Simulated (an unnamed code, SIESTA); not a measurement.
Code comparison for PdIn (P1, 2 atoms in the cell)

Self-consistent single point.

```
PdIn
1.0
    3.25000     0.00000     0.00000
    0.00000     3.25000     0.00000
    0.00000     0.00000     3.25000
In Pd
1 1
Direct
  0.50130   0.49836   0.49347
  0.99870   0.00164   0.00653
```

Shared settings, as the unnamed code writes them: kpoints.mp_grid.grid = 8 8 8; magnetization.spin_orbit = true; scf.occupations.method = gaussian; scf.occupations.width = 0.01 Ry. Potentials and cutoffs stand in the table.

| code | model | pressure (GPa) | largest force (eV/Å) | cutoff |
|---|---|---|---|---|
| SIESTA | GGA PBE with spin-orbit coupling, numerical atomic orbitals DZP, PseudoDojo PBE fully relativistic norm-conserving potentials (rewritten from UPF to PSML) | – | 0.224 | grid 300 Ry |
| unnamed code | PBE with spin-orbit coupling, PAW files | 6.35 | 0.207 | default |

A dash marks a value that a program does not give, or that is left out as unsure.

The spread over the programs that give each value: largest force within 0.017 eV/Å.

SIESTA uses small atom-centred bases, whose incompleteness enters pressures, forces and empty levels differently from a plane-wave cutoff.

The starting cell has typed, rounded lattice constants, without a prior relaxation at this level. Its atoms were displaced at random from the sites of space group no. 221.

Left out of this page: Elk (not drawn, or without a comparable value).

Keys are those of the unnamed code.
